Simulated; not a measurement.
# BaF2: pressure series

The reference is BaF2 (space group P6_3/mmc, No. 194; a = 4.358 Å, c = 5.996 Å; relaxed at the level below, starting from a computed database's cell). This is the Ni2In-type structure, a high-pressure form; at ambient pressure BaF2 is cubic fluorite.

Cell and atoms are relaxed at each pressure.

Level of theory: PBEsol/PAW, no spin-orbit coupling.

```
P (GPa)  V (Å³/atom)
-------  -----------
-2.00         17.144
-1.00         16.755
0.30          16.347
0.69          16.235
1.49          16.029
3.00          15.685
5.00          15.297
7.49          14.891
9.99          14.541
```

A third-order Birch–Murnaghan fit to these points gives V₀ = 16.44 Å³/atom, B₀ = 55 GPa and B₀′ = 6.5. At pressure 10 GPa the volume is 88.5 % of V₀.

Between the base and pressure 5 GPa the gap moves from 5.98 eV to 5.81 eV, a mean slope of -33 meV/GPa.

Load acts through the strain it causes; cell and atoms are relaxed under it. Whether these cells are dynamically stable was not tested. Competing phases, fluorite among them, were not computed.
